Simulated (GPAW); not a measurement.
GPAW 25.7.0, DFT, PBE, plane waves, PAW datasets of gpaw-data 1.0.1: diamond-structure Ge, atoms displaced (Ge8), 8 atoms. Basis and mesh were picked for this test and aren't claimed converged.

| Quantity | Result |
|---|---|
| cell | 8.00, 8.00, 4.00 Å; 60, 60, 60° |
| distance to the nearest atom | 2.36 to 2.44 Å |
| task | scf |
| mode.name | pw |
| mode.ecut | 350 eV |
| xc | PBE |
| k mesh | 6×6×6 |
| kpts.gamma | true |
| occupations.name | fermi-dirac |
| occupations.width | 0.02 eV |
| convergence.density (electrons an electron) | 1e-05 |
| maxiter | 150 |
| parallel.augment_grids | true |
| eigensolver.name | dav (default) |
| eigensolver.niter | 2 (default) |
| mixer.backend | pulay (default) |
| mixer.method | separate (default) |
| mixer.beta | 0.05 (default) |
| mixer.nmaxold | 5 (default) |
| mixer.weight | 50 (default) |
| convergence.eigenstates (eV² an electron) | 4e-08 (default) |
| convergence.energy (eV an electron) | 0.0005 (default) |
| k-points after symmetry | 112 |
| bands | 24 |
| electrons | 32 |
| plane waves | 2712 |
| coarse grid | 35*35*18 |
| symmetry operations | 1 |

It runs on a single node (Intel Xeon 6 (Granite Rapids), 96 cores on 1 socket, 2 hardware threads a core, 3 L3 cache groups, 3 NUMA nodes).

Times are wall-clock medians of two to five runs, from launch to exit, with nothing else on the machine. Processes are pinned to neighbouring cores unless said otherwise. The build: conda-forge: Open MPI, OpenMP, OpenBLAS, FFTW, ScaLAPACK, ELPA; another build can shift the numbers. Scratch files lie in a memory file system.

All on 64 ranks. Base settings, kept where nothing else is said: parallel.sl_auto = false, parallel.kpt = 64, parallel.band = 1, parallel.domain = 1. The candidates, on 64 cores each, agree within 1.0 meV/atom in energy, 10 meV/Å in forces (largest component):…
A. parallel.kpt = 2, parallel.band = 2, parallel.domain = 16
B. the base settings
C. parallel.sl_auto = true
D. parallel.kpt = 1, parallel.band = 64
E. parallel.kpt = 8, parallel.domain = 8
F. parallel.kpt = 1, parallel.band = 4, parallel.domain = 16
G. parallel.kpt = 16 by the program's choice (default), parallel.band = 1 by the program's choice (default), parallel.domain = 2 x 2 x 1 by the program's choice (default)
H. parallel.kpt = 2, parallel.band = 8, parallel.domain = 4

Question: Which would you take for the shortest time to solution?

Answer: G (parallel.kpt = 16 by the program's choice (default), parallel.band = 1 by the program's choice (default), parallel.domain = 2 x 2 x 1 by the program's choice (default)), 5.9 s. At the other end D takes 11× as long.

| candidate | wall time | repeats | SCF iterations |
|---|---|---|---|
| G | 5.9 s | 3 runs within 2 % | 23 |
| C | 6.5 s | 2 runs within 1 % | 23 |
| B | 6.5 s | 2 runs within 2 % | 23 |
| E | 6.7 s | 2 runs within 1 % | 23 |
| A | 13 s | 2 runs within 1 % | 23 |
| H | 14 s | 2 runs within 1 % | 23 |
| F | 22 s | 2 runs within 2 % | 23 |
| D | 66 s | 2 runs within 1 % | 23 |

From the slowest to the fastest: The largest move is in the band solver (Davidson, Orthonormalize): 59 s to 2.5 s. What the program resolved moves too: domains from 1 x 1 x 1 to 2 x 2 x 1.
